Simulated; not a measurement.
Starting structure for Co on the 1x1 (10-10) surface of wurtzite AlN (cut with top plane Al + N), one in a 2x1 cell, started at the site 'hollow Al'.

```
CELL_PARAMETERS angstrom
      6.26051     0.00000     0.00000
      0.00000     5.01816     0.00000
      0.00000     0.00000    28.50000
ATOMIC_POSITIONS crystal
  Al 0.25000 0.02241 0.35083
  Al 0.75000 0.02241 0.35083
  N  0.25000 0.37314 0.34316
  N  0.75000 0.37314 0.34316
  Al 0.00000 0.48987 0.37024
  Al 0.50000 0.48987 0.37024
  N  0.00000 0.87145 0.37292
  N  0.50000 0.87145 0.37292
  Al 0.00000 0.99850 0.43815
  Al 0.50000 0.99850 0.43815
  N  0.00000 0.37756 0.43675
  N  0.50000 0.37756 0.43675
  Al 0.25000 0.49439 0.46754
  Al 0.75000 0.49439 0.46754
  N  0.25000 0.87668 0.46832
  N  0.75000 0.87668 0.46832
  Al 0.25000 0.99439 0.53246
  Al 0.75000 0.99439 0.53246
  N  0.25000 0.37668 0.53168
  N  0.75000 0.37668 0.53168
  Al 0.00000 0.49850 0.56185
  Al 0.50000 0.49850 0.56185
  N  0.00000 0.87756 0.56325
  N  0.50000 0.87756 0.56325
  Al 0.00000 0.98987 0.62976
  Al 0.50000 0.98987 0.62976
  N  0.00000 0.37145 0.62708
  N  0.50000 0.37145 0.62708
  Al 0.25000 0.52241 0.64917
  Al 0.75000 0.52241 0.64917
  N  0.25000 0.87314 0.65684
  N  0.75000 0.87314 0.65684
  Co 0.12500 0.12230 0.71087
```

Calculation: PBE (plane waves to 420 eV, PAW).

Set-up: 33 atoms, 8.9 Å thick at the start under the adsorbate (thin: gaps and levels are the slab's own); mesh 3x4x1; 0.01 eV smearing; dipole correction on; 16 atoms held, the rest relaxed; no symmetry held; spin-polarised, no spin-orbit, no U, no dispersion correction. Held atoms (counted from 1): 1, 2, 3, 4, 5, 6, 7, 8, 9, 10, 11, 12, 13, 14, 15, 16.

### Question
Which atoms move most when this structure relaxes, how far, and what energy is gained?

### Answer
the energy falls by 0.87 eV. The run ends with a moment of 3.0 μB a cell. At the end it is bonded to Al + N. In PBE it is, or lies within 0.03 eV of, the lowest of the starts that converged. Moves over a fifth of the largest (Å, atoms counted from 1):

| atom | Δx | Δy | Δz |
|---|---|---|---|
| Co33 | 0.78 | -0.17 | 0.05 |
| Al29 | 0.00 | -0.17 | 0.30 |

Path of the relaxation:

| step | E − E_final (eV) |
|---|---|
| 1 | 0.875 |
| 2 | 0.382 |
| 3 | 0.130 |
| 4 | 0.047 |
| 5 | 0.009 |
| 6 | 0.001 |
| 7 | 0.000 |
